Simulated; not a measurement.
Reference: BaTiO3 (Pm-3m), PBEsol, rigid bands (plane waves, PAW, scalar-relativistic); axes and stresses refer to this cell.

```
BaTiO3
1.0
    3.96987     0.00000     0.00000
    0.00000     3.96987     0.00000
    0.00000     0.00000     3.96987
Ba Ti O
1 1 3
Cartesian
  1.98493   1.98493   1.98493
  0.00000   0.00000   0.00000
  1.98493   0.00000   0.00000
  0.00000   1.98493   0.00000
  0.00000   0.00000   1.98493
```

The Seebeck coefficient, p-type 1e19 cm⁻³ is 547 μV/K. The Seebeck coefficient, n-type 1e19 cm⁻³ comes out as -408 μV/K. The hole conductivity mass is 1.91 mₑ.

Change: hydrostatic pressure 15 GPa with spin-orbit coupling. What happens to Seebeck coefficient, p-type 1e19 cm⁻³, Seebeck coefficient, n-type 1e19 cm⁻³, hole conductivity mass?

Seebeck coefficient, p-type 1e19 cm⁻³ falls to 413 μV/K; Seebeck coefficient, n-type 1e19 cm⁻³ drops in size to -392 μV/K; hole conductivity mass decreases to 1.03 mₑ.

Change: hydrostatic pressure 5 GPa with spin-orbit coupling. What happens to Seebeck coefficient, p-type 1e19 cm⁻³, Seebeck coefficient, n-type 1e19 cm⁻³, hole conductivity mass?

Seebeck coefficient, p-type 1e19 cm⁻³ moves little, to 542 μV/K; Seebeck coefficient, n-type 1e19 cm⁻³ moves little, to -400 μV/K; hole conductivity mass drops to 1.69 mₑ.

Masses are for dilute carriers at 300 K, harmonic means over directions unless an axis is named. Seebeck coefficients are for the stated density at 300 K, with one relaxation time for all states and whether or not that doping can be reached. Spin-orbit coupling is left out unless a row names it. Stresses and pressures are the targets of the relaxation.  The structure type is held under load, also where the real crystal would transform.

BaTiO3 (Pm-3m) is not the form stable at room temperature and pressure; it is a metastable, high-pressure, high- or low-temperature or hypothetical form.
